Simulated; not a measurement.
CdTe (zinc blende), cell Cd32Te32, with the crystal as the starting point [in the run: it stayed crystalline; mean temperature 961 K (target 1020 K)]; MD at a mean temperature of 961 K and a mean pressure of 0.1 GPa, 3.4 ps sampled (in preparation the cell's shape was held), k-points: Γ only, no spin polarisation or spin-orbit coupling.

Prepared at the same level. On the run's last frame a denser k-mesh moved the forces by 0.022 eV/Å rms, the static pressure by -0.20 GPa and the free energy by -26 meV/atom, which is about how far such values are converged. Warnings of the run: datasets by core, stress scf threshold loose, symmetry auto disabled.

Problem. What is the computed Cd-Te-Cd angle; first peak of g(Cd-Cd); Te-Cd-Te angle; first peak of g(Cd-Te) (PBE, large-core Te)?

Solution. 
Cd-Te-Cd angle: mean 109°, spread 11°, most frequent near 106°
first peak of g(Cd-Cd): 4.70 Å, height 3.3
Te-Cd-Te angle: mean 108°, spread 12°, most frequent near 106°
first peak of g(Cd-Te): 2.85 Å, height 6.4
